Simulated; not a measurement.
For Be5Au (F-43m, No. 216), RPBE (PAW) gives:

| Property | Value |
|---|---|
| lattice parameter a | 6.159 Å |
| cohesive energy | 3.36 eV/atom |
| enthalpy of formation | -0.082 eV/atom |

What does HSE06 (plane waves, PAW) give for the same quantities?


- lattice constant a: 6.089 Å (decreases by 1.1 %)
- cohesive energy: 3.66 eV/atom (increases by 0.30 eV/atom)
- formation enthalpy: -0.097 eV/atom (moves by -0.015 eV/atom)

Changes are worked out from the printed values.

Unless a cell is named, each level is at its own relaxed cell (RPBE 9.74, HSE06 9.41 Å³/atom).

Levels without +SOC leave out spin–orbit coupling, which shifts energies and cells of such heavy elements.

The program's density-functional and Hartree–Fock values are scalar-relativistic unless marked +SOC, with PAW data made under PBE.
